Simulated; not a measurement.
Related cells compared by their work function (top / bottom face where they differ).

Cell A: a slab of HfC (rock salt, Fm-3m) cut along (100), 8 atoms, oblique cell of 3.29 × 4.65 Å (10.8 Å²), symmetry P4/nmm, 7.0 Å thick under 16 Å of vacuum, in-plane vectors held at the crystal's; planes from bottom to top: HfC × 4; all atoms within 0.5 Å of the crystal's sites, so no reconstruction; spin state with PBE: run without spin, k-point mesh 13×9×1.
```
CELL_PARAMETERS angstrom
      3.28905     0.00000     0.00000
     -3.28905     3.28905     0.00000
      0.00000     0.00000    22.97714
ATOMIC_POSITIONS crystal
  C  0.00000 0.00000 0.34796
  C  0.00000 0.50000 0.44919
  C  0.00000 0.00000 0.55081
  C  0.00000 0.50000 0.65204
  Hf 0.00000 0.00000 0.45024
  Hf 0.00000 0.50000 0.35199
  Hf 0.00000 0.00000 0.64801
  Hf 0.00000 0.50000 0.54976
```

Cell B: a slab of HfC (rock salt, Fm-3m) cut along (100), 9 atoms, oblique cell of 3.29 × 4.65 Å (10.8 Å²), symmetry Pm, 8.1 Å thick under 17 Å of vacuum, in-plane vectors held at the crystal's; planes from bottom to top: HfC × 4 | O; added, foreign or displaced atoms, above the top plane: O bound to 1 C at 1.43 Å and bridging two Hf of the top plane; spin state with PBE: no moments, k-point mesh 13×9×1.
```
Hf4C4O
1.0
    3.28905     0.00000     0.00000
   -3.28905     3.28905     0.00000
    0.00000     0.00000    24.83398
C Hf O
4 4 1
Direct
  0.98391   0.04286   0.32635
  0.98742   0.54586   0.41920
  0.98238   0.04075   0.51337
  0.96780   0.52645   0.60318
  0.98276   0.04125   0.42061
  0.98816   0.54641   0.32959
  0.96342   0.02180   0.60481
  0.98364   0.54223   0.51282
  0.18630   0.74449   0.65320
```

Plane-wave PAW calculations with the program, its default PAW set, cutoff 420 eV. The structures are at rest with PBE, within the held lattices. Neutral cells; Fermi-Dirac smearing of at most 0.05 eV in the solids, energies taken to zero width. Cells are local rest points; A has its start's symmetry, while B was moved off its symmetric start and relaxed to a lower one. Spin-orbit coupling is left out. No correction for cell size. A dispersion term ran beside these levels; it doesn't touch the electrons. Vacuum level less Fermi level; the slabs are metallic.

Task: Give the work function (top / bottom face where they differ) (eV) at the level PBE, cell by cell.

Result: 
```csv
system,PBE
A,3.97
B,4.47 / 3.91
```

With PBE the top face's value of B exceeds that of A by 0.5 eV.
